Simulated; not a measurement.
# WN: N → Bi

Take WN (space group P-6m2, No. 187; a = 2.843 Å, c = 2.875 Å) as the base.

One thing is altered: Bi takes the place of N on all its sites, then cell and atoms are relaxed.

Method: PBEsol, PAW, 420 eV (no SOC). Settings: 16×16×11 k-points, 0.05 eV Fermi–Dirac smearing, for the changed cell.

The density falls by 0.25 g/cm³ (16.33 g/cm³ → 16.08 g/cm³) and the lattice parameter a increases by 0.4816 Å to 3.324 Å. The c/a ratio increases by 0.264 (1.011 → 1.275) and the space group stays P-6m2 (No. 187). The shortest interatomic distance rises by 0.6776 Å to 2.859 Å and the band gap is still zero.

Final structure:

```
CELL_PARAMETERS angstrom
      3.32437     0.00000     0.00000
     -1.66219     2.87899     0.00000
      0.00000     0.00000     4.23872
ATOMIC_POSITIONS crystal
  Bi 0.00000 0.00000 0.00000
  W  0.66667 0.33333 0.50000
```

Cost of the whole job for the changed cell (relaxation, final SCF and bands): very roughly 3 core-minutes.

Stability against distortions was not tested. As relaxed here, BiW is a hypothetical phase, not in the database extracts checked. The final runs are not spin-polarised. An odd electron count without spin: BiW and WN. BiW changed shape or symmetry markedly on relaxing and may have left the parent's structure type.
